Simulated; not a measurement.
Worked calculations on one periodic cell of amorphous Hf$_{9}$Al$_{24}$O$_{54}$: Hf9Al24O54, 87 atoms, volume 981.5 Å³, made by a melt-quench on the CHGNet potential and relaxed with DFT. O atoms were pushed apart under 1.9 Å during the dynamics, to hinder bonds among them. It is a model cell: composition and starting density were chosen by hand, and all elements were melted together. Level of theory: PBE, scalar-relativistic without spin-orbit coupling (plane waves to 420 eV, PAW). Sampling: a 2×2×2 Γ-centred mesh; Fermi-Dirac width 0.02 eV; no spin polarisation. Its volume was held where the quench left it, its shape was free, and it stands at a mean pressure of 0.6 GPa with stress components up to 0.7 GPa; the relaxation ran on the zone centre alone. Its density went from a set 5.28 to 5.28 g/cm³. The cell is small and was quenched far faster than a real film, so it is one sample of the glass.

Count formal charges (Hf +4, Al +3, O -2). What does the count lead one to expect at the Fermi level, and what does the calculation give?

9 × (+4) + 24 × (+3) + 54 × (-2) = 0. The charges balance, so the anion-derived valence states can be full and a gap can open. On this mesh the highest filled and lowest empty level lie 3.71 eV apart, the PBE gap of this cell, with a localised state at one edge or both.

The cell was scaled and its atoms relaxed again at each volume (the zone centre alone): 893.2 Å³, 12.57 GPa; 922.6 Å³, 8.66 GPa; 981.5 Å³, 0.60 GPa.

Estimate the bulk modulus over this range from B = −dP/d ln V.

Between the ends: −(0.60 − 12.57) / ln(981.5/893.2) = 127 GPa, a mean over the range at 0 K with the atoms relaxed.
